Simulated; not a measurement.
## What tensor shear ε_xz = −0.95 % does to ZnSiP2

Base system: ZnSiP2 in the chalcopyrite structure (space group I-42d, No. 122; a = 5.353 Å, c = 10.446 Å). Axes: x, y, z lie along a, b, c of the conventional cell.

Now apply this change: tensor shear ε_xz = −0.95 % (engineering shear γ = -0.0190); the atoms relax in the strained cell.

Computed with PBEsol (PAW, no spin-orbit coupling), earlier PAW set. Γ-centred 9×9×9 mesh, Fermi–Dirac width 0.05 eV.

The volume per atom stays essentially unchanged (18.71 Å³ against 18.70 Å³) and the space group changes from I-42d (No. 122) to C2 (No. 5). The shortest interatomic distance shrinks by 0.006 Å to 2.249 Å and the energy grows by 1.5 meV/atom. The pressure (mean of the normal stresses, compression positive) hardly moves (0.00 GPa against 0.01 GPa) and the band gap decreases by 0.04 eV, from 1.16 eV to 1.12 eV. The gap character stays direct at Γ and the electron mass becomes 1.4 mₑ along z, 0.25 mₑ across (at Γ) (base: 1.4 mₑ along c, 0.25 mₑ across (at Γ)). The valence-band top at Γ (three highest levels, from the VBM) becomes 0.00, -0.17, -0.21 eV (base: 0.00, -0.12, -0.12 eV) and the largest internal atomic displacement amounts to 0.012 Å. The stress (xx, yy, zz, yz, xz, xy; compression positive) is (0.02, 0.00, 0.02, 0.00, 1.36, 0.00) GPa.

Final structure:

```
CELL_PARAMETERS angstrom
     -2.72606     2.67644     5.24822
      2.62683    -2.67644     5.19736
      2.72606     2.67644    -5.24822
ATOMIC_POSITIONS crystal
  Zn 0.75216 0.25044 0.50256
  Zn 0.00212 0.99956 0.00172
  Si 0.25081 0.74942 0.50026
  Si 0.50084 0.50058 0.00139
  P  0.13805 0.12500 0.51305
  P  0.60894 0.62500 0.48394
  P  0.37398 0.86095 0.98405
  P  0.87310 0.38905 0.01304
```

Cost of the whole job for the changed cell (relaxation, final SCF and bands): very roughly 5 core-minutes.

Effective masses come from finite differences of ±0.01 Å⁻¹. Stability against distortions was not tested. Labels are those of the standard path for the cell's own space group.
